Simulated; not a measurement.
Consider CdTe in the rock salt structure (space group Fm-3m, No. 225; a = 6.0005 Å; relaxed with 0.1 eV smearing). Axes: x, y, z lie along the cube axes.

Computed with DFT with PBEsol, PAW potentials and a 420 eV plane-wave cutoff, without spin-orbit coupling.

Base values:

| Quantity | Value |
|---|---|
| Pressure | 0.0 GPa |
| Shortest interatomic distance | 3.000 Å |

Perturbation: the cell is compressed by 4.66 % along z with no lateral relaxation; the atoms relax in the strained cell.

Question: Predict the new energy relative to the base, pressure and shortest interatomic distance.

Answer: The energy grows by 23 meV/atom; the pressure (mean of the normal stresses, compression positive) goes from zero to 3.3 GPa; the shortest interatomic distance shrinks by 0.140 Å to 2.860 Å.

Stability against distortions was not tested. All final runs are without spin polarisation. This is not the structure that CdTe has at room temperature and ambient pressure.
